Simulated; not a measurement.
**Pressure series in Fe3Pt**

Take Fe3Pt in the Cu3Au type structure (space group Pm-3m, No. 221; a = 3.6708 Å; ferromagnetic) as the base.

Cell and atoms are relaxed at each pressure.

Level of theory: PBEsol, no spin-orbit coupling.

```json
[
 {"case": "base", "density": "12.17 g/cm³", "shortest interatomic distance": "2.596 Å"},
 {"case": "pressure −2 GPa", "density": "12.05 g/cm³", "shortest interatomic distance": "2.605 Å"},
 {"case": "pressure −1 GPa", "density": "12.11 g/cm³", "shortest interatomic distance": "2.600 Å"},
 {"case": "pressure 0.3 GPa", "density": "12.19 g/cm³", "shortest interatomic distance": "2.594 Å"},
 {"case": "pressure 0.7 GPa", "density": "12.22 g/cm³", "shortest interatomic distance": "2.593 Å"},
 {"case": "pressure 1.5 GPa", "density": "12.26 g/cm³", "shortest interatomic distance": "2.589 Å"},
 {"case": "pressure 3 GPa", "density": "[?]", "shortest interatomic distance": "[?]"},
 {"case": "pressure 5 GPa", "density": "12.47 g/cm³", "shortest interatomic distance": "2.575 Å"},
 {"case": "pressure 7.5 GPa", "density": "[?]", "shortest interatomic distance": "[?]"},
 {"case": "pressure 10 GPa", "density": "12.82 g/cm³", "shortest interatomic distance": "2.551 Å"}
]
```

Task: Some entries are withheld; estimate them.

Result: 
- pressure 3 GPa, density: 12.35 g/cm³; shortest interatomic distance: 2.583 Å
- pressure 7.5 GPa, density: 12.63 g/cm³; shortest interatomic distance: 2.564 Å

The magnetic state is the one reached from the starting moments; the real material's order can differ, and small cells can't hold many antiferromagnetic ones. Load acts through the strain it causes; cell and atoms are relaxed under it. Whether these cells are dynamically stable was not tested. No other phases were tried under pressure.
